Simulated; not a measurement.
Structure of amorphous As$_{28}$Se$_{42}$ (periodic cell):

```xyz
70
Lattice="12.2749 0.0000 0.0000 0.0000 12.2749 0.0000 0.0000 0.0000 12.2749" Properties=species:S:1:pos:R:3 pbc="T T T"
As     3.9583     4.9856     0.7362
As     7.9731     1.3160     7.3982
As     3.0059     3.0565     6.3129
As     3.1602    12.1503    10.8196
As     3.5813     9.9515     7.4267
As    10.2127     8.4947     6.2520
As    10.7253     4.6423     1.9508
As    10.1725     0.2509    11.4230
As     6.6693     4.1105     4.8145
As     7.4138     3.2224     0.6072
As     1.4225     7.8344     0.8389
As     6.4237     6.7539    10.9780
As     9.6687     9.0331    11.1893
As     3.1795     4.6361     8.2558
As     9.7876     3.5560    12.2112
As     9.1344     6.5236     1.6726
As     7.1864    11.8020     1.7729
As    10.4027     3.8237     7.3196
As     3.0355     4.5893     4.3099
As     8.4162     5.1917     8.1845
As     8.2890     5.8096     5.7710
As     9.9712     3.0696     3.7196
As     1.1959     9.9248     2.2571
As     0.2528     2.9147     4.0730
As     7.3847     8.8981     8.3067
As     9.6231    10.9596     6.5146
As     4.8479    10.2160     3.7526
As     0.7286    10.1122     9.8522
Se     7.1494     9.3826    10.8705
Se     9.6056     5.9922    11.6180
Se     3.5047     9.8096     9.8977
Se    10.3271    10.7877     9.5701
Se     1.2407     3.8618     9.5238
Se     1.3829     2.5238     0.2223
Se    10.1481    10.6608     0.7118
Se     7.9285     9.9376     3.2058
Se     0.2367     7.9528    10.9629
Se     0.5883     2.6054     6.4547
Se     7.6606     8.1064     5.5919
Se     5.8844     7.0050     8.5740
Se     3.1074     0.0811     7.1061
Se     4.2711     0.3140     4.2090
Se     2.4012     6.7211     7.2739
Se    12.0318    11.3868     6.5099
Se     4.9975     5.8367     5.1389
Se     4.0372     6.8843    11.5007
Se    11.6937     5.2073     8.8607
Se     1.0606    11.6353    11.9188
Se     1.7073     0.5011     8.9717
Se     4.2030     3.1428    11.4034
Se     9.7590     7.4290     8.4900
Se     9.5228     1.3551     2.0284
Se    10.0029    10.6889     4.1066
Se     1.4157     6.1641     5.1891
Se     7.0196     5.3264     1.9017
Se     0.4964     9.1792     7.1488
Se     6.4178     1.1189     3.5420
Se     7.7220     0.7262    11.2663
Se     5.8871    10.5743     6.9886
Se     2.7588     9.0555     3.9458
Se    11.9522     8.0540     2.5162
Se     6.3786     3.9382    10.6875
Se    10.5230     5.7388     5.0327
Se     6.8616    12.2147     9.1036
Se     1.5091     4.8514     0.9601
Se     2.5740     1.3948     2.0352
Se     5.1310    10.4850     1.3535
Se     9.5664     2.1568     9.0044
Se     6.4797     3.3406     7.2299
Se     0.7069     0.6587     3.3010
```

These are PBE-D3(BJ), scalar-relativistic without spin-orbit coupling, PAW (unnamed code default set, large-core Se) (plane waves to 420 eV) values and carry that method's errors.

The cell was melted and quenched by ab initio molecular dynamics and then relaxed. It is a model cell: composition and starting density were chosen by hand, and all elements were melted together. The geometry includes D3(BJ) dispersion. Its density started from a set value of 4.58 and ended at 4.86 g/cm³. The quench (nominally 30 K/ps over its main leg) was far faster than any real one, so the model tends to hold more defects than a real film. One small periodic cell is one sample of the glass; other quenches scatter about these values. The volume was free in the relaxation, at fixed shape. Stress components on the final sampling reach 0.5 GPa.

Neighbours within As-As 2.76 Å, As-Se 2.70 Å, Se-Se 2.62 Å count as bonded.

### Question
Give the coordination numbers, mean bond lengths and angles.

### Answer

- Mean coordination of As: 2.96 (2 with 2, 25 with 3, 1 with 4)
- Mean coordination of Se: 1.93 (3 with 1, 39 with 2)
- Mean As-Se bond: 2.475 Å (spread 0.060 Å, 59 counted)
- Mean As-As bond: 2.518 Å (spread 0.034 Å, 12 counted)
- Mean Se-Se bond: 2.403 Å (spread 0.034 Å, 11 counted)
- Bond angle at As: mean 95.3°, spread 10.5°
- Bond angle at Se: mean 97.9°, spread 9.5°

### Question
Which atoms depart from the most common coordination of their element?

### Answer
As12 has 2 (Se46 2.45 Å, Se40 2.48 Å; Se29 at 2.73 Å just beyond); As21 has 4 (Se63 2.35 Å, Se39 2.39 Å, As20 2.49 Å, As9 2.53 Å); As28 has 2 (Se37 2.48 Å, Se48 2.59 Å; Se32 at 2.77 Å just beyond; Se31 at 2.79 Å just beyond); Se52 has 1 (As22 2.45 Å); Se56 has 1 (Se44 2.41 Å; As6 at 2.80 Å just beyond); Se63 has 1 (As21 2.35 Å).
